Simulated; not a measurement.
Start from CsPbBr3 in the cubic perovskite structure (space group Pm-3m, No. 221; a = 6.003 Å).

(Cell as relaxed with PBE.)

Levels (PAW): PBE (420 eV, no spin-orbit coupling); r2SCAN (500 eV, no SOC).

Each level relaxes its own structure.

| base | PBE | r2SCAN |
|---|---|---|
| volume per atom | 43.26 Å³ | 41.87 Å³ |
| lattice parameter a | 6.003 Å | 5.938 Å |
| band gap | 1.78 eV | 2.03 eV |

Modification: Sn takes the place of Pb on all its sites; the structure is relaxed again.

```tsv
quantity	PBE	r2SCAN
shift of the gap caused by the change	-1.13 eV	-1.39 eV
lattice parameter a	5.896 Å	5.829 Å
electron mass (degenerate bands, along [100])	0.052, 0.83, 0.83 mₑ (at R)	0.046, 0.82, 0.82 mₑ (at R)
```

PBE's shift of the gap caused by the change lies 0.26 eV above r2SCAN's; PBE's lattice parameter a lies 0.0676 Å above r2SCAN's (1.2 %). Neither level is exact; r2SCAN is the comparison here, not a measurement.

Spin-orbit coupling, left out here, would split the degenerate conduction bands at R and narrow the gap, much more with Pb than with Sn. The drop of the gap from Pb to Sn is therefore strongly overstated at both levels, and the electron masses would change too. Masses are band curvatures over ±0.01 Å⁻¹ around the edge. Whether these cells are dynamically stable was not tested. Many cubic perovskites are stable only at high temperature; tilts and polar distortions were not tested. This is not the structure that CsPbBr3 has at room temperature and ambient pressure.
